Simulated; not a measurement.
Consider Hf in the diamond structure (space group Fd-3m, No. 227; a = 6.376 Å; a hypothetical phase, not in the database extracts checked).

It is then changed as follows: a hydrostatic pressure of 3 GPa.

Levels (PAW): PBEsol (420 eV, no spin-orbit coupling); PBEsol+SOC (420 eV, with spin-orbit coupling).

The geometry is relaxed with PBEsol.

```
Property          Result
---------------  -------
PBEsol pressure  3.0 GPa
```

**Question.** Predict the pressure from PBEsol+SOC.

**Answer.** The pressure increases by 0.15 GPa (3.0 GPa → 3.1 GPa).

Single points use the geometry relaxed with PBEsol. Both levels use a 13×13×13 k-mesh. The spin-orbit shift is approximate: without load, a cell relaxed to zero pressure on a 9×9×9 mesh shows 0.27 GPa on the 13×13×13 mesh, so k-mesh errors can be as large as the shift. Load acts through the strain it causes; cell and atoms are relaxed under it. Stability against distortions was not tested. None of the runs is spin-polarised. Hf has a high density of states at the Fermi level and may be magnetic at this level.
